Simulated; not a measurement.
Starting geometry of a relaxation of a model of amorphous Ge12Sb12S36, as a machine-learned potential (CHGNet) left it. It is a model cell: composition and starting density were chosen by hand, and all elements were melted together.

```yaml
crystal:
  lattice:
    - [11.90219, 0.00000, 0.00000]
    - [0.00000, 11.90219, 0.00000]
    - [0.00000, 0.00000, 11.90219]
  atoms:
    - { symbol: Ge, position: [0.19377, 0.10739, 0.03494] }
    - { symbol: Ge, position: [0.48830, 0.08600, 0.03834] }
    - { symbol: Ge, position: [0.36291, 0.72459, 0.12601] }
    - { symbol: Ge, position: [0.10733, 0.31817, 0.82214] }
    - { symbol: Ge, position: [0.71646, 0.62466, 0.33771] }
    - { symbol: Ge, position: [0.48050, 0.53700, 0.64303] }
    - { symbol: Ge, position: [0.42151, 0.59905, 0.39365] }
    - { symbol: Ge, position: [0.58056, 0.82203, 0.92468] }
    - { symbol: Ge, position: [0.90526, 0.49236, 0.54350] }
    - { symbol: Ge, position: [0.86465, 0.88442, 0.52589] }
    - { symbol: Ge, position: [0.90144, 0.25650, 0.42254] }
    - { symbol: Ge, position: [0.14391, 0.59633, 0.47671] }
    - { symbol: Sb, position: [0.33241, 0.26595, 0.53898] }
    - { symbol: Sb, position: [0.73762, 0.98152, 0.16800] }
    - { symbol: Sb, position: [0.08123, 0.05386, 0.59449] }
    - { symbol: Sb, position: [0.64993, 0.16615, 0.49353] }
    - { symbol: Sb, position: [0.91103, 0.09819, 0.91055] }
    - { symbol: Sb, position: [0.88409, 0.34002, 0.12664] }
    - { symbol: Sb, position: [0.20277, 0.86375, 0.87818] }
    - { symbol: Sb, position: [0.37138, 0.45247, 0.94160] }
    - { symbol: Sb, position: [0.02755, 0.78977, 0.21704] }
    - { symbol: Sb, position: [0.05946, 0.60319, 0.94229] }
    - { symbol: Sb, position: [0.52583, 0.90351, 0.56290] }
    - { symbol: Sb, position: [0.67453, 0.52856, 0.93637] }
    - { symbol: S, position: [0.44967, 0.96136, 0.89811] }
    - { symbol: S, position: [0.34580, 0.19618, 0.10543] }
    - { symbol: S, position: [0.99080, 0.08805, 0.40638] }
    - { symbol: S, position: [0.13323, 0.26441, 0.58337] }
    - { symbol: S, position: [0.73991, 0.92202, 0.95853] }
    - { symbol: S, position: [0.33381, 0.55811, 0.23516] }
    - { symbol: S, position: [0.57045, 0.08118, 0.66242] }
    - { symbol: S, position: [0.58715, 0.33550, 0.89193] }
    - { symbol: S, position: [0.49582, 0.43836, 0.46386] }
    - { symbol: S, position: [0.21947, 0.92554, 0.08207] }
    - { symbol: S, position: [0.88776, 0.01302, 0.67616] }
    - { symbol: S, position: [0.55308, 0.69912, 0.06807] }
    - { symbol: S, position: [0.28549, 0.66163, 0.93669] }
    - { symbol: S, position: [0.73298, 0.48230, 0.12943] }
    - { symbol: S, position: [0.55088, 0.73446, 0.37998] }
    - { symbol: S, position: [0.34771, 0.41885, 0.73483] }
    - { symbol: S, position: [0.33927, 0.08862, 0.42339] }
    - { symbol: S, position: [0.81999, 0.32478, 0.58679] }
    - { symbol: S, position: [0.63266, 0.21260, 0.00908] }
    - { symbol: S, position: [0.17227, 0.12115, 0.84744] }
    - { symbol: S, position: [0.76925, 0.24033, 0.28576] }
    - { symbol: S, position: [0.90436, 0.30404, 0.89192] }
    - { symbol: S, position: [0.59806, 0.70695, 0.78197] }
    - { symbol: S, position: [0.32748, 0.66393, 0.54777] }
    - { symbol: S, position: [0.04729, 0.55917, 0.64601] }
    - { symbol: S, position: [0.02869, 0.59205, 0.14666] }
    - { symbol: S, position: [0.79558, 0.64518, 0.52289] }
    - { symbol: S, position: [0.00774, 0.80312, 0.90889] }
    - { symbol: S, position: [0.01322, 0.12791, 0.09787] }
    - { symbol: S, position: [0.31838, 0.97898, 0.55833] }
    - { symbol: S, position: [0.06040, 0.77072, 0.42326] }
    - { symbol: S, position: [0.17795, 0.39127, 0.99299] }
    - { symbol: S, position: [0.52994, 0.98000, 0.18832] }
    - { symbol: S, position: [0.81597, 0.78222, 0.22569] }
    - { symbol: S, position: [0.70624, 0.97213, 0.43148] }
    - { symbol: S, position: [0.98340, 0.42416, 0.38159] }
```

These are PBE-D3(BJ), scalar-relativistic without spin-orbit coupling (plane waves to 420 eV, PAW) values and carry that method's errors. Sampling: one k-point at (1/4, 1/4, 1/4); Fermi-Dirac width 0.05 eV; no spin polarisation. The cell may change its volume and shape.

Neighbours within Ge-Ge 2.85 Å, Ge-Sb 3.11 Å, Ge-S 2.78 Å, Sb-Sb 3.34 Å, Sb-S 2.78 Å, S-S 2.39 Å count as bonded.

Q: What does the relaxation do?

A: The energy falls by 141 meV/atom in 40 steps, and the largest force component goes from 0.78 to 0.017 eV/Å. The run converged. The volume changes by -10.5 %, to 1509.8 Å³ (the energy change holds a step of up to some meV/atom where a fresh plane-wave basis is taken at the new cell). Stress components of up to 0.0 GPa stay. Mean coordination at one set of cut-offs (metal atoms count anions alone where O, N, F or Cl are present): Ge 3.42 to 3.50, Sb 2.58 to 3.08, S 2.11 to 2.25. A later run seeded with moments lost them.

Q: Which 6 atoms move most, and how (Å, apart from the cell's own change and a common shift)?

A: 
```tsv
atom	dx	dy	dz
S38	0.90	1.12	-0.34
S46	-0.51	1.32	-0.31
Sb17	0.89	0.95	-0.04
Ge10	0.79	-0.88	-0.49
S35	-0.06	0.94	0.59
Ge6	-0.58	0.10	0.94
```
